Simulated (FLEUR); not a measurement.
FLEUR run on AgCl (I4mm, 2 atoms in the cell): self-consistent single point.

Method: FLEUR with PBE, all-electron FLAPW (FLEUR), scalar-relativistic valence.

```xyz
2
Lattice="0.0000 2.7611 2.7611 2.7611 0.0000 2.7611 2.7611 2.7611 0.0000" Properties=species:S:1:pos:R:3 pbc="T T T"
Ag     0.0000     0.0000     0.0500
Cl     2.7611     2.7611     2.7611
```

Reference input (self-consistent single point, DFT, PBE, all-electron FLAPW (FLEUR), scalar-relativistic valence): Kmax = 4.3 1/bohr; GmaxXC = 12.9 1/bohr; xcFunctional = pbe; jspins = 1; l_soc = F; mode = hist; fermiSmearingEnergy = 0.00073499 Htr; mesh (inpgen div1-3) = 4 4 4; inpgen gamma flag = true; Gmax = 12.9 1/bohr; numbands = 0; maxIterBroyd = 99. This run's input differs from it in these lines:

```diff
@@ -14,3 +14,3 @@
 &comp jspins=1 /
-&kpt div1=4 div2=4 div3=4 gamma=t /
+&kpt div1=6 div2=6 div3=6 gamma=t /
 &end /
```

Output (repeated stretches shortened):

```
 Iteration:     1   Distance:       5.15238704 me/bohr^3
 Iteration:     2   Distance:       4.55652448 me/bohr^3
 Iteration:     3   Distance:       2.51585124 me/bohr^3
 Iteration:     4   Distance:       1.31942511 me/bohr^3
 Iteration:     5   Distance:       0.98211019 me/bohr^3
   [... 7 lines left out ...]
 Iteration:    13   Distance:       0.00014979 me/bohr^3
 Iteration:    14   Distance:       0.00002762 me/bohr^3
 Iteration:    15   Distance:       0.00002429 me/bohr^3
 Iteration:    16   Distance:       0.00000639 me/bohr^3
 Reset of history
 Run finished successfully
 Stop message:
   Structural relaxation: new displacements generated

[file out, last iteration]
             iter=     17
[...]
          total density-effective poten   -9.4709587566E+03
          total charge density-energy d   -1.7772097506E+02
 Updated energy parameters for spin:           1
[...]
 fermi energy and band-weighting factors:
    0.616814    0.651993    0.655383

[...]
FERMIE:
          first approx. to ef    (T=0)  :   0.160819 htr   (energy of the highest occ. eigenvalue)
          number of occ. states  (T=0)  :        360
          first approx. to seigv (T=0)  : -10.509836 htr
          sum of weights of occ. states :  12.000000
          sum of semicore charge        :   0.000000 e
FERHIS:  Fermi-Energy by histogram:
          bandgap                     :   0.034656 htr
   [... lines left out ...]
          charge neutrality (T=0)     :   0.000000    (zero if the highest occ. eigenvalue is "entirely" occupied)
 Direct bandgap for spin            1 :   0.11579388091113106       Htr
 ---->    free energy=                     -5778.8389282787 htr
   [... lines left out ...]
      extrapolation for T->0
 ---->    total electron energy=           -5778.8389282787 htr
 ***** TOTAL FORCES ON ATOMS *****
 TOTAL FORCE FOR ATOM TYPE=  1  X=  0.000   Y=  0.000   Z=  0.094
                       FX_TOT= 0.000000 FY_TOT= 0.000000 FZ_TOT=-0.001276
 TOTAL FORCE FOR ATOM TYPE=  2  X=  5.218   Y=  5.218   Z=  5.218
                       FX_TOT= 0.000000 FY_TOT= 0.000000 FZ_TOT= 0.001271
```

The run converged in 16 iterations. FLEUR gives forces in its relaxation mode, with a further iteration, so its stop message speaks of a relaxation. 

The starting cell has typed, rounded lattice constants, without a prior relaxation at this level. Its lattice was rescaled by up to half a per cent. One atom was moved a little off its site on purpose. Values depend on the basis (sphere radii, cutoffs, local orbitals), which need not be converged.

These are the values that this program gave, and no reference: the default basis lacks the next d shell.

Cost on one core of a shared machine: roughly 80 s.
